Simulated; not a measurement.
(KF)6/(AgCl)6 rock salt (001) superlattice on AgCl, space group P4/nmm.

The geometry comes from a PBE relaxation.

```
CELL_PARAMETERS angstrom
      3.96817     0.00000     0.00000
      0.00000     3.96817     0.00000
      0.00000     0.00000    33.21079
ATOMIC_POSITIONS crystal
  K  0.00000 0.00000 0.00248
  F  0.50000 0.50000 0.00049
  K  0.50000 0.50000 0.08151
  F  0.00000 0.00000 0.08209
  K  0.00000 0.00000 0.16210
  F  0.50000 0.50000 0.16189
  K  0.50000 0.50000 0.24221
  F  0.00000 0.00000 0.24242
  K  0.00000 0.00000 0.32280
  F  0.50000 0.50000 0.32223
  K  0.50000 0.50000 0.40184
  F  0.00000 0.00000 0.40383
  Ag 0.00000 0.00000 0.48801
  Cl 0.50000 0.50000 0.49272
  Ag 0.50000 0.50000 0.57678
  Cl 0.00000 0.00000 0.57482
  Ag 0.00000 0.00000 0.65923
  Cl 0.50000 0.50000 0.66038
  Ag 0.50000 0.50000 0.74509
  Cl 0.00000 0.00000 0.74393
  Ag 0.00000 0.00000 0.82754
  Cl 0.50000 0.50000 0.82949
  Ag 0.50000 0.50000 0.91630
  Cl 0.00000 0.00000 0.91159
```

Method: PBE with spin-orbit coupling (plane waves to 420 eV, PAW). PBE gaps are too small against experiment. Its k-point mesh 6×6×1, Fermi–Dirac width 0.01 eV.

List the levels next to the gap at Γ of this cell's own (folded) zone, from the top of the valence band (the table ends after a fixed count of bands, which can cut a degenerate set).


| band | E − E_v (eV) |
|---|---|
| v8 | -1.544 |
| v7 | -1.544 |
| v6 | -1.417 |
| v5 | -1.417 |
| v4 | -1.341 |
| v3 | -1.341 |
| v2 | -1.212 |
| v1 | -1.212 |
| c1 | 1.024 |
| c2 | 1.024 |
| c3 | 1.447 |
| c4 | 1.447 |
| c5 | 2.125 |
| c6 | 2.125 |
| c7 | 2.574 |
| c8 | 2.574 |
